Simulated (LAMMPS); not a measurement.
MD of SiC (zinc blende) at zero pressure, 1000 atoms, as a liquid; each row is its own run.

Method: classical MD, pair style tersoff, file SiCGe.tersoff (SiCGe.tersoff-Si(D)-C), run in LAMMPS.

| T (K) | D(Si) (cm²/s) |
|---|---|
| 3190 | 5.12e-6 |
| 4060 | 3.32e-5 |
| 4640 | 6.09e-5 |

**Question.** Fit an Arrhenius law, ln y = a + b / x, to these rows (x is the first column, y the second) and predict the run at x = 3620.

**Answer.** Least squares gives a = -4.0946 and b = -25690. The slope times kB gives an activation energy of 2.21 eV. At x = 3620 the fit predicts 1.38e-5 cm²/s. The run itself gave (1.37 ± 0.04) × 10^-5 cm²/s, so the fit is 0.73 % high, within the run's error.

Caution: at ambient pressure real SiC sublimes or decomposes before or as it melts, so this liquid is the model's.

Caution: a run this short can hold a crystal over, or a liquid under, the potential's own melting point, which these runs don't give.

Caution (row 3620): enthalpy drifts during the constant-pressure average: a transition or slow ageing; fluctuation values are void.

Errors of D are the spread over four groups of atoms in one short run; a floor of about 5 %, a picked value, is safer.
